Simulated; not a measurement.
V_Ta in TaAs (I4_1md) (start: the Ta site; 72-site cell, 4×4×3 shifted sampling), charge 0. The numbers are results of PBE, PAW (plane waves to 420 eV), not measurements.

```yaml
total_energy_of_the_defect_cell: -522486.1343 eV
total_energy_of_the_perfect_cell: -532421.2914 eV
"μ(Ta) in bcc Ta, atoms added −1": -9932.2503 eV
"Δμ(Ta), Ta-rich": 0.000 eV
```

Task: Work out the formation energy.

Result: E_f = E(defect) − E(perfect) − Σ n μ = 9935.157 − (9932.250) = 2.91 eV.
